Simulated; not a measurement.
**GaAs, thickness series**

Start from GaAs in the zinc blende structure (space group F-43m, No. 216; a = 5.6656 Å). Axes: x, y, z lie along the cube axes.

Free-standing slabs (2 atom(s) a layer) normal to [110] with 15 Å of vacuum; in-plane cell held at bulk, atoms relaxed within the symmetry of the cut slab. The single layer is a set of separate zigzag Ga–As chains, which this symmetry keeps flat; buckled chains were not tried, and their gap may differ.

Method: Kohn–Sham DFT with the r2SCAN functional, run with PAW and 500 eV plane waves, without spin-orbit coupling, earlier PAW set.

Computed cases, in order: 1 layer; 2 layers; 3 layers; 4 layers; 5 layers; 6 layers; 7 layers.

Q: Between which two neighbouring cases does the band gap open or close?

A: Between 1 layer (zero) and 2 layers (1.91 eV). The whole series: 1 layer: zero; 2 layers: 1.91 eV; 3 layers: 0.52 eV; 4 layers: 1.31 eV; 5 layers: 1.07 eV; 6 layers: 1.23 eV; 7 layers: 1.07 eV.

No phonon test of stability was made. The final runs are not spin-polarised. A zero or small gap of GaAs can be the functional's error rather than a property of the material.
